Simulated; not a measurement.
Take BAs in the zinc blende structure (space group F-43m, No. 216; a = 4.7679 Å) as the base. Axes: x, y, z lie along the cube axes.

It is then changed as follows: compressive biaxial strain of 4.42 % in the plane normal to [111], as in epitaxy on a mismatched substrate; the out-of-plane cell vector and the atoms relax.

Levels (PAW): PBEsol (420 eV, spin-orbit coupling left out); r2SCAN (500 eV, spin-orbit coupling left out); HSE06 (420 eV, without spin-orbit coupling).

One geometry, relaxed with PBEsol, under each level:

| level | band gap | lowest conduction level above the VBM at special points | pressure |
|---|---|---|---|
| PBEsol | 0.58 eV | F 0.58 eV; S₀ 1.33 eV; S₂ 1.33 eV; Γ 2.32 eV | 13.24 GPa |
| r2SCAN | 0.86 eV | F 0.86 eV; S₀ 1.64 eV; S₂ 1.64 eV; Γ 2.49 eV | 15.25 GPa |
| HSE06 | 1.32 eV | F 1.32 eV; S₀ 2.12 eV; S₂ 2.11 eV; Γ 3.15 eV | – |

Single points use the geometry relaxed with PBEsol. Their cutoffs differ, which shifts pressures a little. The hybrid gap comes from the SCF mesh plus the semilocal run's edge points and a few special points and is an upper bound. No phonon test of stability was made. Labels are those of the standard path for the cell's own space group.
